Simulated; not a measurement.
Input and output of a self-consistent single point for InAs (Fm-3m, 2 atoms in the cell) (unnamed code).

Computed with PBE (plane waves, PAW; the unnamed code).

The change in words: lattice scaled by 1.015. Reference geometry:
```xyz
2
Lattice="0.0000 2.7290 2.7290 2.7290 0.0000 2.7290 2.7290 2.7290 0.0000" Properties=species:S:1:pos:R:3 pbc="T T T"
As     0.0000     0.0000     0.0000
In     2.7290     2.7290     2.7290
```

Reference input (self-consistent single point, DFT, PBE, plane waves, default PAW files): basis.ecutwfc = 420 eV; kpoints.mp_grid.grid = 5 5 5; hamiltonian.xc = pbe; hamiltonian.pseudopotentials = {kind: paw} (the program's default PAW files); scf.occupations.method = cold; scf.occupations.width = 0.1 eV. This run's input differs from it in these lines:

```diff
@@ -2,5 +2,5 @@
   lattice:
-    - [0.000000, 2.728961, 2.728961]
-    - [2.728961, 0.000000, 2.728961]
-    - [2.728961, 2.728961, 0.000000]
+    - [0.000000, 2.769895, 2.769895]
+    - [2.769895, 0.000000, 2.769895]
+    - [2.769895, 2.769895, 0.000000]
   atoms:
```

Output (repeated stretches shortened):

```
SCF iter   1: F=—  HF=-10453.912398 eV  |F-HF|=—  |Δ(HF+E_count)|=         —  Δρ=1.00e-3  dr2=7.01e-4  ethr=1.77e-3  ⟨swp⟩=5.6  Hψ=873  notcnv=0
all-band conjugate gradients solve this SCF's bands
preconditioner: auto → Kerker (q_TF=auto, 2.545 Å⁻¹)
SCF iter   2: F=—  HF=-10453.911526 eV  |F-HF|=—  |Δ(HF+E_count)|=   8.72e-4  S|Δr|=    0.00e0  Δρ=7.60e-4  dr2=2.65e-4  ethr=2.50e-6  ⟨swp⟩=2.0  Hψ=312  notcnv=0
SCF iter   3: F=—  HF=-10453.911532 eV  |F-HF|=—  |Δ(HF+E_count)|=   6.11e-6  S|Δr|=    0.00e0  Δρ=3.59e-4  dr2=7.59e-5  ethr=9.45e-7  ⟨swp⟩=2.1  Hψ=234  notcnv=0
SCF iter   4: F=—  HF=-10453.911543 eV  |F-HF|=—  |Δ(HF+E_count)|=   1.06e-5  S|Δr|=    0.00e0  Δρ=1.29e-4  dr2=5.47e-6  ethr=2.71e-7  ⟨swp⟩=3.0  Hψ=326  notcnv=0
SCF iter   5: F=—  HF=-10453.911543 eV  |F-HF|=—  |Δ(HF+E_count)|=   4.28e-7  S|Δr|=    0.00e0  Δρ=8.36e-5  dr2=1.81e-6  ethr=1.95e-8  ⟨swp⟩=2.0  Hψ=322  notcnv=0
SCF iter   6: F=-10453.911544 eV  HF=-10453.911544 eV  |F-HF|=1.59e-9  |Δ(HF+E_count)|=   1.97e-7  S|Δr|=    0.00e0  Δρ=1.43e-5  dr2=9.56e-8  ethr=3.57e-10  ⟨swp⟩=3.1  Hψ=768  notcnv=0
SCF 1 converged in 6 iterations: F = -10453.911544 eV  dr2 = 9.56e-8
Stability not checked (fill_not_monotonic)
Free energy (F): -10453.911544 eV
Internal energy: -10453.907660 eV  (E = F + TS)
E sigma→0 (E₀):  -10453.910249 eV
Entropy (-TS):   -0.003884 eV (-1.942 meV/atom)
Fermi energy:    11.796266 eV
--- Forces (eV/Å), atoms counted from 1 ---
  atom   1  As     0.00000000    -0.00000000     0.00000000
  atom   2  In     0.00000000    -0.00000000     0.00000000
--- Stress (GPa, compression-positive) ---
        9.096170      -0.000000       0.000000
       -0.000000       9.096170       0.000000
       -0.000000      -0.000000       9.096170
  P = ⅓ Tr σ = 9.0962 GPa (90.962 kbar)
  The stress holds the Pulay correction. Without it, at fixed plane waves, as pw.x and ABINIT print it: P = 9.0456 GPa
```

The run converged in 6 iterations. Against the reference run the free energy drops by 66.1 meV/atom and the pressure goes from 14.04 to 9.10 GPa.

The starting cell was generated: these elements placed on a structure prototype, without a prior relaxation; it need not be a known phase or ordering of this composition. For this run, on top of that: lattice scaled by 1.015. The unnamed code's pressure includes its estimate of the finite-basis (Pulay) stress. The run gives no clean gap (levels at the Fermi energy touch, overlap or are partly filled at this smearing), which alone does not show that the compound is a metal.

Keys are those of the unnamed code.
